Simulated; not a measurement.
AlP (R3m), the program with r2SCAN with spin-orbit coupling, rigid bands: Condition of this run: uniaxial stress along [111] of -2 GPa (compression positive) (the target of the relaxation). band gap 1.87 eV, N_c = 1.70e19 cm⁻³ and N_v = 3.01e19 cm⁻³ at 300 K, direction-averaged conductivity masses of 0.339 mₑ (electrons) and 0.634 mₑ (holes). Take k_BT = 0.02585 eV.

### Question
What built-in voltage has an abrupt junction with N_A = 1e16 and N_D = 1e18 cm⁻³, all dopants ionised?

### Answer
V_bi = E_g/e − (k_BT/e) ln(N_c N_v/(N_A N_D)) = 1.87 − 0.02585 × 10.84 = 1.59 V. It follows the computed gap one for one.

### Question
A film of it is 2 nm thick. Estimate the confinement energies in an infinite well.

### Answer
ħ²π²/(2m t²) = 0.376 eV·nm²/(m/mₑ × t²) gives 277 meV for electrons and 148 meV for holes, so the gap would widen to about 2.30 eV. Finite barriers and nonparabolic bands lower this, and with several valleys or bands the heaviest mass along the normal sets the lowest level, not this average.

### Question
What thermal injection velocity √(2k_BT/πm) limits a ballistic channel?

### Answer
9.24e6 cm/s for electrons and 6.76e6 cm/s for holes, a ratio of √(m_h/m_e) = 1.37, for dilute carriers and the averaged masses. Under this stress holes are heavier along [111] than across it, so their velocity depends on the channel's direction.

Rigid, parabolic bands with the computed gap; masses take one relaxation time for all states.
